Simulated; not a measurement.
A (0001) superlattice of 6 layers of GaN and 6 of Al0.375Ga0.625N (both in the wurtzite type), in-plane lattice that of GaN; the cell holds Ga39N48Al9 (the alloy is one fixed pattern in a 16-atom cell, repeated, and so ordered). The layers are 15.7 Å (GaN) and 15.4 Å (Al0.375Ga0.625N) thick, and the averaged potential energy of an electron has a slope of -1.2 MV/cm × e in GaN.

Calculation: PBE (plane waves to 420 eV, PAW). Scalar-relativistic, without spin–orbit coupling. Its k-point mesh 4×4×1, Fermi–Dirac width 0.01 eV.

### Question
What slope does periodicity ask of Al0.375Ga0.625N, and what drop builds up across GaN?

### Answer
The potential must return over a period, so the slope in Al0.375Ga0.625N is −(-1.2) × 15.7 / 15.4 = +1.2 MV/cm × e if the steps at the two interfaces cancel; the supercell shows +1.2. The drop across GaN is 0.19 eV.
